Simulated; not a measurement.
What isotropic strain +4.03 % does to Rh

Consider Rh in the fcc (Cu type) structure (space group Fm-3m, No. 225; a = 3.802 Å; relaxed with 0.1 eV smearing).

Modification: an isotropic linear strain of +4.03 %; the atoms relax in the strained cell.

Method: r2SCAN (PAW; 500 eV plane waves; spin-orbit coupling left out). Γ-centred 30×30×30 mesh, Fermi–Dirac width 0.1 eV.

The volume per atom grows by 1.73 Å³, from 13.73 Å³ to 15.46 Å³ and the energy grows by 148 meV/atom. The band gap stays zero.

Whether these cells are dynamically stable was not tested. All final runs are without spin polarisation. Rh lies near a magnetic instability that expansion can trigger; it was not tested.
